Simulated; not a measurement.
The parent structure is ScAl₃ in the Cu3Au type structure (space group Pm-3m, No. 221; a = 4.107 Å; relaxed with 0.1 eV smearing). Axes: x, y, z lie along the cube axes.

Method: PBE, PAW, 420 eV (spin-orbit coupling left out), earlier PAW set.

A first run, uniaxial strain ε_xx = +1.17 %, gives secant values C11 ≈ 170 GPa and C12 ≈ 38 GPa from its stress. A second run applies biaxial strain −1.17 %, plane normal [001], relaxed out of plane.

### Question
What does linear elasticity predict for −ε⊥/ε∥ in the second run, and what does the run give?

### Answer
Linear elasticity: 2 C12/C11 = 0.45. The run gives 0.44; any difference comes from nonlinear terms at these strains and numerical noise.

Whether these cells are dynamically stable was not tested. All final runs are without spin polarisation.
